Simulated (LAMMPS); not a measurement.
Simulation of Si (diamond structure), 1728 atoms, at 200 K and 0 GPa, heated as the crystal.

Level of theory: classical MD, pair style tersoff, file SiCGe.tersoff (SiCGe.tersoff-Si(D)-Ge) (LAMMPS).

Starting crystal:

```cif
data_Si8
_chemical_formula_sum 'Si8'
_space_group_name_H-M_alt 'Fd-3m :1'
_space_group_IT_number 227
_space_group_name_Hall 'F 4d 2 3 -1d'
_cell_length_a 5.43100
_cell_length_b 5.43100
_cell_length_c 5.43100
_cell_angle_alpha 90.000
_cell_angle_beta 90.000
_cell_angle_gamma 90.000
loop_
_atom_site_label
_atom_site_type_symbol
_atom_site_symmetry_multiplicity
_atom_site_Wyckoff_symbol
_atom_site_fract_x
_atom_site_fract_y
_atom_site_fract_z
_atom_site_occupancy
Si1 Si 8 b 0.50000 0.50000 0.50000 1
```

### Question
Estimate the volume per atom for this model.

### Answer
volume per atom: 20.1112 ± 0.0001 Å³.
